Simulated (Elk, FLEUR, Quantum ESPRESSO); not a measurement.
**One structure in several programs: HoRh2 (Fd-3m, 6 atoms in the cell)**

Self-consistent single point.

```
HoRh2
1.0
    0.00000     3.73576     3.73576
    3.73576     0.00000     3.73576
    3.73576     3.73576     0.00000
Ho Rh
2 4
Direct
  0.75000   0.75000   0.75000
  0.50000   0.50000   0.50000
  0.12500   0.12500   0.62500
  0.12500   0.62500   0.12500
  0.12500   0.12500   0.12500
  0.62500   0.12500   0.12500
```
Moments meant for the start (each program seeds them in its own way; μB, in the order of the atoms Ho Ho Rh Rh Rh Rh): 4.0 4.0 0.0 0.0 0.0 0.0.

All programs got the same cell, k-point mesh and kind of occupations, and a ferromagnetic start on Ho, which FLEUR seeded with 3.0 μB per Ho atom (in Elk's words: spinpol = true; swidth = 0.00367493 Ha); potentials, basis and cutoffs are each program's usual ones.

```
code                                                                                                          model  size of the net moment (μB/atom)           cutoff
----------------  -------------------------------------------------------------------------------------------------  --------------------------------  ---------------
Elk               PBEsol, all-electron FP-LAPW, Elk's shipped species files, APW+lo basis with extra local orbitals                              1.25       rgkmax 7.5
Quantum ESPRESSO                                               PBEsol, SSSP 1.1.2 efficiency (PBE) pseudopotentials                              1.25            60 Ry
FLEUR                                               PBEsol, all-electron FLAPW (FLEUR), scalar-relativistic valence                              1.24  Kmax 4.3 1/bohr
```

The spread over the programs that give each value: size of the net moment within 0.01 μB/atom.

The starting cell comes from a database of computed structures (which also holds hypothetical and non-ambient phases and stackings), without a prior relaxation at this level. On Elk's run: Spin-orbit coupling is off. The magnetic order is the one reached from the typed start; others were not searched systematically. With U or open f shells several self-consistent states can exist. The f electrons are in the valence without U or exact exchange, which can misplace them near the Fermi level. Spin-orbit terms, which matter for f shells, are left out. Values depend on the basis (sphere radii, cutoffs, local orbitals), which need not be converged.

Task: Why do the programs differ, and what cannot be compared?

Result: Differences of this kind can come from the potentials, where these differ, and from what each basis and cutoff leave unconverged. The valence holds different numbers of electrons (Quantum ESPRESSO 110, FLEUR 102). The zero of total energies and Fermi levels follows the potentials and each program's conventions, so they are not compared here. Elk and FLEUR treat all electrons, but the usual bases taken here (sphere radii, linearisation, local orbitals, empty states) were not tested for convergence, so the values are no reference for the others. Site moments depend on each program's spheres or projections; the total moment of the cell does not.

Left out of this page: unnamed code (with a known weakness of the program).
